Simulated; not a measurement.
Input:

```
CELL_PARAMETERS angstrom
      0.00000     3.23559     3.16025
      3.23559     0.00000     3.16025
      3.23559     3.23559     0.00000
ATOMIC_POSITIONS crystal
  Mg 0.75000 0.75000 0.75000
  Mg 0.25000 0.25000 0.25000
  Ge 0.00000 0.00000 0.00000
```

Computed with PBEsol with spin-orbit coupling, rigid bands (plane waves, PAW). Condition of this run: biaxial stress xx = yy = -2 GPa (compression positive) (the target of the relaxation). Geometry: cell and atoms relaxed with PBEsol, then loaded as said.

Problem. Is this a good metal at this level?

Solution. No. No gap shows, but r2SCAN opens one on the same cell, so the missing gap may be the functional's error (that test had no spin-orbit coupling). N(E_F) = 0.040 states/eV a cell at 300 K and the Drude plasma energy along the best axis is 0.31 eV, several times under that of a simple or noble metal.
